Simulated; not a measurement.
Abridged output:

```
Pseudopotential: Cs, paw, valence charge 9
Pseudopotential: Sn, paw, valence charge 14
Pseudopotential: I, paw, valence charge 17
Crystal: 9 atoms, lattice volume = 385.225 Å³
Basis set: ecut = 420 eV, 7631 PW (Γ), exchange–correlation on 120×120×120 points (8 copies of the dense FFT grid, shifted against one another)
Bands: 76, of which v1, the nominal top of the filled ones, is band 67 counted from 1 (66 counted from 0)
Symmetry: 48 space group operations
k-points: 20 of 343
Functional: x = pbesol(κ = 0.804, μ = 0.12345679012345678), c = pbesol(β = 0.046)
SCF iter   1: F=—  HF=-61723.348443 eV  |F-HF|=—  |Δ(HF+E_count)|=         —  Δρ=1.71e-3  dr2=1.16e-2  ethr=1.77e-3  ⟨swp⟩=7.5  Hψ=6526  notcnv=0  defer=15
SCF iter   2: F=—  HF=-61723.344304 eV  |F-HF|=—  |Δ(HF+E_count)|=   4.14e-3  Δρ=1.15e-3  dr2=4.65e-3  ethr=8.62e-6  ⟨swp⟩=2.4  Hψ=3266  notcnv=0  defer=44
SCF 1 converged in 10 iterations: F = -61723.344559 eV  dr2 = 1.84e-10
SCF converged after 10 iterations
Free energy (F): -61723.344559 eV
Internal energy: -61723.339501 eV  (E = F + TS)
E sigma→0 (E₀):  -61723.342030 eV
Entropy (-TS):   -0.005058 eV (-0.562 meV/atom)
Fermi energy:    4.925114 eV
--- Forces (eV/Å), atoms counted from 1 ---
  atom   1  Cs    -0.00000000     0.00000000    -0.00000000
  atom   2  Cs     0.00000000     0.00000000    -0.00000000
  atom   3  Sn     0.00000000     0.00000000     0.00000000
  atom   4  I     -0.00031626    -0.00000000     0.00000000
  atom   5  I      0.00031626     0.00000000     0.00000000
  atom   6  I      0.00000000    -0.00031626     0.00000000
  atom   7  I     -0.00000000     0.00031626     0.00000000
  atom   8  I     -0.00000000    -0.00000000    -0.00031626
  atom   9  I      0.00000000    -0.00000000     0.00031626
--- Stress (GPa, compression-positive) ---
        0.008922       0.000000       0.000000
        0.000000       0.008922      -0.000000
        0.000000      -0.000000       0.008922
  P = ⅓ Tr σ = 0.0089 GPa (0.089 kbar)
```

Question: What was computed, and what are the main results?

Answer: Cs2SnI6, 9 atoms in the cell, with DFT with PBEsol, PAW potentials and a 420 eV plane-wave cutoff, without spin-orbit coupling. The last SCF converged to F = -61723.344559 eV, or -6858.1494 eV per atom, at a pressure of 0.01 GPa. The total energy compares only with runs of the same code, potentials and settings.

Spin-orbit coupling, missing from the scalar runs, can matter with I. Whether these cells are dynamically stable was not tested. The final runs are not spin-polarised. The cell is Cs$_{2}$SnI$_{6}$ (space group Fm-3m, No. 225).
